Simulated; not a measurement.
Start of a relaxation of PtS2 on PtS2 on PtS2 on PtS2 on PtS2 (PtS2 octahedral (1T); facing atoms over hollows or bridges):

```yaml
crystal:
  lattice:
    - [3.54132, 0.00000, 0.00000]
    - [-1.77066, 3.06688, 0.00000]
    - [0.00000, 0.00000, 42.70000]
  atoms:
    - { symbol: S, position: [0.66667, 0.33333, 0.21077] }
    - { symbol: Pt, position: [0.00000, 0.00000, 0.23958] }
    - { symbol: S, position: [0.33333, 0.66667, 0.26838] }
    - { symbol: S, position: [0.66667, 0.33333, 0.34098] }
    - { symbol: Pt, position: [0.00000, 0.00000, 0.36979] }
    - { symbol: S, position: [0.33333, 0.66667, 0.39859] }
    - { symbol: S, position: [0.66667, 0.33333, 0.47119] }
    - { symbol: Pt, position: [0.00000, 0.00000, 0.50000] }
    - { symbol: S, position: [0.33333, 0.66667, 0.52881] }
    - { symbol: S, position: [0.66667, 0.33333, 0.60141] }
    - { symbol: Pt, position: [0.00000, 0.00000, 0.63021] }
    - { symbol: S, position: [0.33333, 0.66667, 0.65902] }
    - { symbol: S, position: [0.66667, 0.33333, 0.73162] }
    - { symbol: Pt, position: [0.00000, 0.00000, 0.76042] }
    - { symbol: S, position: [0.33333, 0.66667, 0.78923] }
```

These are PBE+D3(BJ) (plane waves to 420 eV, PAW) values and carry that method's errors. Spin–orbit coupling is left out. Its k-point mesh 9×9×1, Fermi–Dirac width 0.01 eV. A dipole correction is on.

Held fixed: the whole cell; free forces relaxed under 0.012 eV/Å.

**Question.** What does it relax into, and how much energy is released?

**Answer.** The energy falls by 0.332 eV, and the end has space group P-3m1, which the start had and the run cannot lower; the largest move of an atom within the cell is 1.595 Å (Pt14).

```yaml
crystal:
  lattice:
    - [3.54132, 0.00000, 0.00000]
    - [-1.77066, 3.06688, 0.00000]
    - [0.00000, 0.00000, 42.70000]
  atoms:
    - { symbol: S, position: [0.66667, 0.33333, 0.24758] }
    - { symbol: Pt, position: [0.00000, 0.00000, 0.27693] }
    - { symbol: S, position: [0.33333, 0.66667, 0.30548] }
    - { symbol: S, position: [0.66667, 0.33333, 0.35991] }
    - { symbol: Pt, position: [0.00000, 0.00000, 0.38873] }
    - { symbol: S, position: [0.33333, 0.66667, 0.41751] }
    - { symbol: S, position: [0.66667, 0.33333, 0.47121] }
    - { symbol: Pt, position: [0.00000, 0.00000, 0.50000] }
    - { symbol: S, position: [0.33333, 0.66667, 0.52879] }
    - { symbol: S, position: [0.66667, 0.33333, 0.58249] }
    - { symbol: Pt, position: [0.00000, 0.00000, 0.61127] }
    - { symbol: S, position: [0.33333, 0.66667, 0.64009] }
    - { symbol: S, position: [0.66667, 0.33333, 0.69452] }
    - { symbol: Pt, position: [0.00000, 0.00000, 0.72307] }
    - { symbol: S, position: [0.33333, 0.66667, 0.75242] }
```
